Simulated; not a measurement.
## Band offsets of MgS against ZnS

Offsets in eV, MgS less ZnS, by the potential line-up in superlattices of n layers of ZnS and m of MgS; lattices are PBE's; HSE06 edges stand on the PBE line-up; where a layer carries a field, the mean of both interfaces. Materials are held in the type named, stable or not.

Levels used, each named beside its values: PBE (plane waves to 420 eV, PAW); HSE06 (plane waves to 420 eV, PAW). Geometries and values that name no level are of the first. No spin–orbit coupling; PBE gaps are too small against experiment. HSE06 ran on meshes of its own (6×6×3, 5×3×3, 3×3×5); its edges and gaps are taken over the mesh and over extra points off it, mostly where PBE has its edges.

```tsv
type and plane	in-plane lattice	n/m	interfaces	ΔEv PBE	ΔEc PBE	ΔEv HSE06	ΔEc HSE06
(1) wurtzite (0001)	ZnS	6/6	plain	-0.69	–	-0.70	–
(2) wurtzite (10-10)	MgS	4/4	plain	-0.84	–	-0.87	–
(3) wurtzite (10-10)	ZnS	4/4	plain	-0.68	–	-0.67	–
(4) wurtzite (11-20)	ZnS	7/7	plain	…	–	-0.71	–
```

Task: Some entries are withheld; supply them.

Result: 
- (4) wurtzite (11-20), ΔEv PBE: -0.72
